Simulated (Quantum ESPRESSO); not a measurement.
## Worked example: self-consistent single point of AgBr (Fm-3m, 2 atoms in the cell) in Quantum ESPRESSO

Method: PBE, SSSP 1.1.2 efficiency (PBE) pseudopotentials (plane waves; Quantum ESPRESSO 7.5).

Input:

```fortran
&control
    calculation = 'scf'
    prefix = 'agbr'
    outdir = './tmp'
    pseudo_dir = './'
    tprnfor = .true.
    tstress = .true.
/
&system
    ibrav = 0
    nat = 2
    ntyp = 2
    ecutwfc = 60
    ecutrho = 480
    occupations = 'fixed'
    nbnd = 17
/
&electrons
    conv_thr = 1.0d-10
    mixing_beta = 0.5
/
ATOMIC_SPECIES
Ag   107.8682  Ag_ONCV_PBE-1.0.oncvpsp.upf
Br    79.9040  br_pbe_v1.4.uspp.F.UPF
ATOMIC_POSITIONS crystal
Ag    0.000000000    0.000000000    0.000000000
Br    0.500000000    0.500000000    0.500000000
K_POINTS automatic
7 7 7  0 0 0
CELL_PARAMETERS angstrom
   0.000000000     2.902003000     2.902003000
   2.902003000     0.000000000     2.902003000
   2.902003000     2.902003000     0.000000000
```

Output (repeated stretches shortened):

```
     Message from routine setup:
     using ibrav=0 with symmetry is DISCOURAGED, use correct ibrav instead
     G-vector sticks info
     --------------------
     sticks:   dense  smooth     PW     G-vecs:    dense   smooth      PW
     Sum        1981    1003    301                58623    20827    3383

     bravais-lattice index     =            0
     lattice parameter (alat)  =       7.7555  a.u.
     unit-cell volume          =     329.8528 (a.u.)^3
     number of atoms/cell      =            2
     number of atomic types    =            2
     number of electrons       =        26.00
     number of Kohn-Sham states=           17
     kinetic-energy cutoff     =      60.0000  Ry
     charge density cutoff     =     480.0000  Ry
     scf convergence threshold =      1.0E-10
     mixing beta               =       0.5000
     number of iterations used =            8  plain     mixing
     Exchange-correlation=  SLA  PW   PBX  PBC
                           (   1   4   3   4   0   0   0)

     crystal axes: (cart. coord. in units of alat)
               a(1) = (   0.000000   0.707107   0.707107 )
               a(2) = (   0.707107   0.000000   0.707107 )
               a(3) = (   0.707107   0.707107   0.000000 )

     reciprocal axes: (cart. coord. in units 2 pi/alat)
               b(1) = ( -0.707107  0.707107  0.707107 )
               b(2) = (  0.707107 -0.707107  0.707107 )
               b(3) = (  0.707107  0.707107 -0.707107 )

     ./Ag_ONCV_PBE-1.0.oncvpsp.upf
     Pseudo is Norm-conserving, Zval = 19.0
     Using radial grid of 1398 points,  6 beta functions with:

     ./br_pbe_v1.4.uspp.F.UPF
     Pseudo is Ultrasoft + core correction, Zval =  7.0
     Using radial grid of  879 points,  6 beta functions with:
     Q(r) pseudized with  8 coefficients,  rinner =    1.100   1.100   1.100
                                                       1.100   1.100

     atomic species   valence    mass     pseudopotential
     Ag               19.00   107.86820     Ag( 1.00)
     Br                7.00    79.90400     Br( 1.00)

     48 Sym. Ops., with inversion, found

   Cartesian axes

     site n.     atom                  positions (alat units)
         1        Ag     tau(   1) = (   0.0000000   0.0000000   0.0000000  )
         2        Br     tau(   2) = (   0.7071068   0.7071068   0.7071068  )

     number of k points=    20
                       cart. coord. in units 2pi/alat
        k(    1) = (   0.0000000   0.0000000   0.0000000), wk =   0.0058309
        k(    2) = (   0.1010153   0.1010153  -0.1010153), wk =   0.0466472
        k(    3) = (   0.2020305   0.2020305  -0.2020305), wk =   0.0466472
   [... 17 lines left out ...]

     Dense  grid:    58623 G-vectors     FFT dimensions: (  60,  60,  60)

     Smooth grid:    20827 G-vectors     FFT dimensions: (  40,  40,  40)

     Initial potential from superposition of free atoms

     starting charge      25.9997, renormalised to      26.0000

     Self-consistent Calculation

     iteration #  1     ecut=    60.00 Ry     beta= 0.50
     Davidson diagonalization with overlap
     ethr =  1.00E-02,  avg # of iterations =  4.2

     Threshold (ethr) on eigenvalues was too large:
     Diagonalizing with lowered threshold

     Davidson diagonalization with overlap
     ethr =  5.17E-04,  avg # of iterations =  1.1

     total energy              =    -334.18775324 Ry
     estimated scf accuracy    <       0.13316471 Ry

     iteration #  2     ecut=    60.00 Ry     beta= 0.50
     Davidson diagonalization with overlap
     ethr =  5.12E-04,  avg # of iterations =  2.0

     total energy              =    -334.22156032 Ry
     estimated scf accuracy    <       0.01313080 Ry

     iteration #  3     ecut=    60.00 Ry     beta= 0.50
     Davidson diagonalization with overlap
     ethr =  5.05E-05,  avg # of iterations =  2.0

     total energy              =    -334.22356773 Ry
     estimated scf accuracy    <       0.00104928 Ry

   [... 5 blocks of this kind left out ...]

     iteration #  9     ecut=    60.00 Ry     beta= 0.50
     Davidson diagonalization with overlap
     ethr =  1.13E-10,  avg # of iterations =  2.0

     total energy              =    -334.22369158 Ry
     estimated scf accuracy    <          1.5E-09 Ry

     iteration # 10     ecut=    60.00 Ry     beta= 0.50
     Davidson diagonalization with overlap
     ethr =  5.62E-12,  avg # of iterations =  2.0

     End of self-consistent calculation

          k = 0.0000 0.0000 0.0000 (  2637 PWs)   bands (ev):

   -82.3257 -45.8060 -45.8060 -45.8060  -6.9978   5.1531   5.1531   5.1531
     5.1535   5.1535   6.0604   6.0604   6.0604   8.5660  17.7969  17.7969
    17.7969

          k = 0.1010 0.1010-0.1010 (  2616 PWs)   bands (ev):

   -82.3257 -45.8063 -45.8061 -45.8061  -6.9266   4.7229   4.7229   4.7427
     5.2034   5.2034   5.6507   6.5718   6.5718   9.5781  16.2545  17.2653
    17.2653

   [... 18 blocks of this kind left out ...]

     highest occupied, lowest unoccupied level (ev):     7.7677    8.5660

!    total energy              =    -334.22369158 Ry
     estimated scf accuracy    <          4.3E-11 Ry

     The total energy is the sum of the following terms:
     one-electron contribution =    -182.31003807 Ry
     hartree contribution      =      99.19592985 Ry
     xc contribution           =     -53.29174922 Ry
     ewald contribution        =    -197.81783414 Ry

     convergence has been achieved in  10 iterations

     Forces acting on atoms (cartesian axes, Ry/au):

     atom    1 type  1   force =    -0.00000000    0.00000000   -0.00000000
     atom    2 type  2   force =     0.00000000    0.00000000    0.00000000

     Total force =     0.000000     Total SCF correction =     0.000000

          total   stress  (Ry/bohr**3)                   (kbar)     P=        7.86
   0.00005343  -0.00000000  -0.00000000            7.86       -0.00       -0.00
  -0.00000000   0.00005343  -0.00000000           -0.00        7.86       -0.00
  -0.00000000  -0.00000000   0.00005343           -0.00       -0.00        7.86

   JOB DONE.
```

The run converged in 10 iterations.

The starting cell comes from a database of computed structures (which also holds hypothetical and non-ambient phases and stackings), without a prior relaxation at this level. Its lattice was rescaled by a random factor within 2.5 % of one.
